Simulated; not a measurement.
For ZrTeSe (P4/nmm, No. 129, 6 atoms in the cell; start mp-1120787), PBEsol (PAW) gives:

lattice constant a: 4.319 Å
lattice parameter c: 7.526 Å
bulk modulus: 63.5 GPa
cohesive energy: 4.92 eV/atom

What does r²SCAN (PAW) give for the same quantities?


- lattice constant a: 4.607 Å (rises by 6.7 %)
- lattice parameter c: 7.211 Å (decreases by 4.2 %)
- bulk modulus: 58.8 GPa (shrinks by 7.4 %)
- cohesive energy: 4.33 eV/atom (drops by 0.59 eV/atom)

Changes are worked out from the printed values.

Unless a cell is named, each level is at its own relaxed cell (PBEsol 23.40, r²SCAN 25.50 Å³/atom).

Levels without +SOC leave out spin–orbit coupling, which shifts energies and cells of such heavy elements.

Caveats: the bulk modulus is −V dP/dV from two relaxed cells at ±2 % in volume (PBEsol, r²SCAN); the relaxation could not lower the start's symmetry, so the cell can be a saddle point above a distorted one (PBEsol, r²SCAN). The program's density-functional and Hartree–Fock values are scalar-relativistic unless marked +SOC, with PAW data made under PBE.

A start named mp-… is a Materials Project structure, which need not be a measured phase.
